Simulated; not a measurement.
Terminations of the (101) face of rutile TiO2 against the chemical potential of O. Δμ(O) runs from -4.52 eV (Ti-rich) to 0 (O-rich), a span set by the bulk's formation energy; reservoirs: ½ O2(g), hcp Ti. Lower oxides such as Ti2O3 are left out, though they displace rutile before the Ti-rich end is reached. Values are surface energies in J/m², without vibrational terms. Labels give the top and bottom planes; other terminations than these are not in the comparison. Both slabs were run without spin polarisation, which could lower the energy of the one with excess Ti, so the near tie at the Ti-rich end doesn't settle their order.

The numbers are results of PBE (plane waves to 420 eV, PAW), not measurements.

```csv
Δμ(O) (eV),2 O / 2 O (stoichiometric),2 Ti / 2 Ti (excess 2 Ti)
-4.52,0.98,0.94
-3.62,0.98,2.07
-2.71,0.98,3.21
-1.81,0.98,4.34
-0.90,0.98,5.47
0.00,0.98,6.61
```
